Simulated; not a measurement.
System: Cu vacancy in Cu3Au (Pm-3m) (neutral cell). The step: Au moves across to the other sublattice, leaving an antisite beside a new vacancy; the atom moves 2.36 Å along (0.00, 0.44, 0.44) of the unit cell; from a vacant Cu site with 12 nearest neighbours to a vacant Au site with 12 nearest neighbours, Au on the Cu site 2.67 Å away; the moving atom starts with neighbours 4 Cu at 2.64, 2 Cu at 2.67, 4 Cu at 2.70, Cu at 2.76 Å and ends with 2 Au at 2.76, Au at 2.94; 4 Cu at 2.63, 4 Cu at 2.81 Å. DFT values are from the program (plane-wave PAW, 420 eV unless said) in a cell of 32 host sites, spin-restricted, static, with no finite-size correction. Forms of the defect that were not tried may lie lower. For the PBE band: the program found a first-order saddle point. The 2×2×2 k-point mesh is too coarse to converge this barrier, so values on it, r2SCAN's included, compare functionals only at that mesh and are not converged barriers.

```json
[
 {"Level": "CHGNet universal potential (has no charge state), its own band", "Forward barrier (eV)": "0.58", "Cost of the band or of the saddle's single point": "-"},
 {"Level": "PBE, a 2×2×2 k-point mesh shifted by half a step, band relaxed", "Forward barrier (eV)": "0.76", "Cost of the band or of the saddle's single point": "about 60 core-minutes (a rough figure)"},
 {"Level": "PBE, a 4×4×4 k-point mesh shifted by half a step, same geometries", "Forward barrier (eV)": "1.03", "Cost of the band or of the saddle's single point": "very roughly 9 core-minutes"},
 {"Level": "r2SCAN at 500 eV, a 2×2×2 k-point mesh shifted by half a step, same geometries", "Forward barrier (eV)": "0.71", "Cost of the band or of the saddle's single point": "roughly 3.0 core-minutes"}
]
```

The program is a first-principles code.
